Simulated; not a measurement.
Input and output of a self-consistent single point for K₃VSe₄ (Fmm2, 8 atoms in the cell) (unnamed code).

Level of theory: LDA (PW92), harder PAW files (source: dft) made with PBE (plane waves; the unnamed code).

The change in words: lattice scaled by 0.98; basis.ecutwfc: 420 eV → 380 eV; hamiltonian.pseudopotentials: {kind: paw} (the program's default PAW files) → {kind: paw, source: dft}. Reference geometry:
```
K3VSe4
1.0
   -3.52137     3.52137     6.52099
    3.52137    -3.52137     6.52099
    3.52137     3.52137    -6.52099
K V Se
3 1 4
Cartesian
  0.00000   0.00000   6.57100
  0.00000   3.52137   3.26050
  3.52137   0.00000   3.26050
  0.00000   0.00000   0.00000
  2.18529  -2.18529   7.81867
  1.33608   1.33608  -1.29768
 -2.18529   2.18529   7.81867
  2.18529   2.18529   5.22332
```

Reference input (self-consistent single point, DFT, LDA (PW92), plane waves, default PAW files made with PBE): basis.ecutwfc = 420 eV; kpoints.mp_grid.grid = 2 2 2; hamiltonian.xc = lda; hamiltonian.pseudopotentials = {kind: paw} (the program's default PAW files); scf.occupations.method = fermi_dirac; scf.occupations.width = 0.05 eV. This run's input differs from it in these lines:

Unnamed-code input:
```diff
@@ -3,16 +3,16 @@
   lattice:
-    - [-3.52137400, 3.52137400, 6.52099300]
-    - [3.52137400, -3.52137400, 6.52099300]
-    - [3.52137400, 3.52137400, -6.52099300]
+    - [-3.45094700, 3.45094700, 6.39057300]
+    - [3.45094700, -3.45094700, 6.39057300]
+    - [3.45094700, 3.45094700, -6.39057300]
   atoms:
-    - { symbol: K, position_ang: [0.00000000, -0.00000000, 6.57099597] }
-    - { symbol: K, position_ang: [0.00000000, 3.52137400, 3.26049650] }
-    - { symbol: K, position_ang: [3.52137400, 0.00000000, 3.26049650] }
+    - { symbol: K, position_ang: [-0.00000000, 0.00000000, 6.43957591] }
+    - { symbol: K, position_ang: [-0.00000000, 3.45094700, 3.19528650] }
+    - { symbol: K, position_ang: [3.45094700, 0.00000000, 3.19528650] }
     - { symbol: V, position_ang: [0.00000000, 0.00000000, 0.00000000] }
-    - { symbol: Se, position_ang: [2.18529428, -2.18529428, 7.81867061] }
-    - { symbol: Se, position_ang: [1.33607972, 1.33607972, -1.29767761] }
-    - { symbol: Se, position_ang: [-2.18529428, 2.18529428, 7.81867061] }
-    - { symbol: Se, position_ang: [2.18529428, 2.18529428, 5.22331539] }
+    - { symbol: Se, position_ang: [2.14158869, -2.14158869, 7.66229703] }
+    - { symbol: Se, position_ang: [1.30935831, 1.30935831, -1.27172403] }
+    - { symbol: Se, position_ang: [-2.14158869, 2.14158869, 7.66229703] }
+    - { symbol: Se, position_ang: [2.14158869, 2.14158869, 5.11884897] }
 basis:
-  ecutwfc: 420.0
+  ecutwfc: 380.0
 kpoints:
@@ -21,3 +21,3 @@
   xc: lda
-  pseudopotentials: { kind: paw }
+  pseudopotentials: { kind: paw, source: dft }
 scf:
```

Output (repeated stretches shortened):

```
SCF iter   1: F=—  HF=-28884.511190 eV  |F-HF|=—  |Δ(HF+E_count)|=         —  Δρ=4.68e-2  dr2=8.38e0  ethr=3.10e-3  ⟨swp⟩=8.6  Hψ=1280  notcnv=0  defer=3
all-band conjugate gradients solve this SCF's bands
preconditioner: auto → Resta (q_TF=auto, 2.281 Å⁻¹)
SCF iter   2: F=—  HF=-28882.163145 eV  |F-HF|=—  |Δ(HF+E_count)|=    2.35e0  Δρ=3.82e-2  dr2=7.54e0  ethr=3.10e-3  ⟨swp⟩=3.2  Hψ=705  notcnv=0  defer=12
   [... lines left out ...]
SCF iter   9: F=—  HF=-28881.059227 eV  |F-HF|=—  |Δ(HF+E_count)|=   3.33e-5  Δρ=8.11e-5  dr2=3.51e-5  ethr=1.03e-7  ⟨swp⟩=2.0  Hψ=457  notcnv=0  defer=13
SCF iter  10: F=—  HF=-28881.059082 eV  |F-HF|=—  |Δ(HF+E_count)|=   1.45e-4  Δρ=1.50e-5  dr2=1.65e-6  ethr=3.38e-8  ⟨swp⟩=2.0  Hψ=327  notcnv=0  defer=13
SCF iter  11: F=—  HF=-28881.059082 eV  |F-HF|=—  |Δ(HF+E_count)|=   2.55e-7  Δρ=6.67e-6  dr2=2.51e-7  ethr=1.59e-9  ⟨swp⟩=2.0  Hψ=357  notcnv=0  defer=13
SCF iter  12: F=-28881.059082 eV  HF=-28881.059082 eV  |F-HF|=2.08e-9  |Δ(HF+E_count)|=   4.03e-8  Δρ=1.53e-6  dr2=1.41e-8  ethr=9.62e-11  ⟨swp⟩=13.2  Hψ=1383  notcnv=0
SCF 1 converged in 12 iterations: F = -28881.059082 eV  dr2 = 1.41e-8
Free energy (F): -28881.059082 eV
Internal energy: -28881.059082 eV  (E = F + TS)
E sigma→0 (E₀):  -28881.059082 eV
Entropy (-TS):   -0.000001 eV (-0.000 meV/atom)
Fermi energy:    3.564871 eV
--- Forces (eV/Å), atoms counted from 1 ---
  atom   1  K      0.00000000     0.00000000    -0.03807790
  atom   2  K     -0.00000000    -0.00000000     0.00924506
  atom   3  K      0.00000000    -0.00000000     0.00924506
  atom   4  V      0.00000000     0.00000000    -0.01339003
  atom   5  Se    -0.14388747     0.14388747     0.13904732
  atom   6  Se     0.14927147     0.14927147    -0.12252528
  atom   7  Se     0.14388747    -0.14388747     0.13904732
  atom   8  Se    -0.14927147    -0.14927147    -0.12252528
--- Stress (GPa, compression-positive) ---
       -0.455807      -0.045068      -0.000000
       -0.045068      -0.455807       0.000000
       -0.000000       0.000000      -0.407204
  P = ⅓ Tr σ = -0.4396 GPa (-4.396 kbar)
  The stress holds the Pulay correction. Without it, at fixed plane waves, as pw.x and ABINIT print it: P = -21.6011 GPa
```

The run converged in 12 iterations. Against the reference run the pressure goes from -1.94 to -0.44 GPa, the largest force goes from 0.363 to 0.246 eV/Å and the gap on the mesh goes from 1.317 to 1.435 eV.

The starting cell comes from a database of computed structures (which also holds hypothetical and non-ambient phases and stackings), without a prior relaxation at this level. Its lattice was rescaled by up to half a per cent. One atom (the first K) was moved a little off its site on purpose, which lowers the crystal's symmetry to Fmm2. For this run, on top of that: lattice scaled by 0.98. The unnamed code's pressure includes its estimate of the finite-basis (Pulay) stress. Without the estimate this run gives -21.60 GPa. The cutoff lies far below the one recommended for these files, and the correction is much larger than the change in pressure. So the pressure isn't converged, and the differences from the reference run mix the compression with the error of the basis and the change of files.
